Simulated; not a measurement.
## Cubic perovskite CsPbCl3 (cubic high-temperature phase): band gap by level of theory

No measured value is used here.

| level (code) | value (eV) | cell (Å³/atom) |
|---|---|---|
| LDA+SOC | 0.52 (direct) | 35.22 |
| PBE | 1.93 | 35.22 |
| PBE-D3(BJ) | 2.07 | 36.42 |
| r²SCAN+rVV10 | 2.31 | 35.64 |
| r²SCANh | 2.77 | 35.22 |
| Hartree–Fock | 7.77 | 35.22 |
| G0W0@PBEsol | 3.30 ± 0.004 | 35.22 |

Computed values are for a static lattice. Levels without +SOC have no spin–orbit coupling; where heavier elements are present it shifts gaps, mostly down, and can invert bands.  A ± on a computed value is a rough bar: the spread of its extrapolation, a floor set from checks against published values, or a statistical error. PBE-D3(BJ), r²SCAN+rVV10: the gap is read on the k mesh or supercell of the run alone and can be too large. PBE-D3(BJ), r²SCAN+rVV10: the relaxation could not lower the start's symmetry, so the cell can be a saddle point above a distorted one. G0W0@PBEsol: filled d or f shells below the valence bands can shift G0W0 gaps through exchange with them, which wasn't tested here. Values are at the measured cell; PBE-D3(BJ) at the level's own relaxed cell; r²SCAN+rVV10 at the level's own relaxed cell. Cutoffs and k meshes differ between the levels. The program's density-functional and Hartree–Fock values are scalar-relativistic unless marked +SOC, with PAW data made under PBE.

The program is an electronic-structure code.
